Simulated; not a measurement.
Consider BN in the h-BN type structure (space group P6_3/mmc, No. 194; a = 2.5005 Å, c = 6.4112 Å; layered, stacked along the Cartesian z axis). Axes: x lies along a and z along c of the hexagonal cell.

Method: PBEsol-D3(BJ), PAW, cutoff 420 eV, spin-orbit coupling left out.

Strains are applied to the cell and any free atomic positions relax; under biaxial strain the out-of-plane vector relaxes too.

One change was made to it. Results:

The pressure (mean of the normal stresses, compression positive) goes from zero to 12.93 GPa; the band gap hardly changes, from 4.08 eV to 4.05 eV (band edges sampled from a 15 × 15 × 5 k-mesh, too coarse to settle so small a shift).

Problem. Which change produced these results?
A. isotropic strain +0.88 %
B. uniaxial strain ε_yy = −3.15 %
C. uniaxial strain ε_xx = +5.69 %
D. biaxial strain −0.31 %, plane normal [001], relaxed out of plane

Solution. B, uniaxial strain ε_yy = −3.15 %. For comparison, the pressure in the other runs: uniaxial strain ε_xx = +5.69 % gives -18.20 GPa; biaxial strain −0.31 %, plane normal [001], relaxed out of plane gives 2.36 GPa; isotropic strain +0.88 % gives -6.39 GPa.

Stability against distortions was not tested.
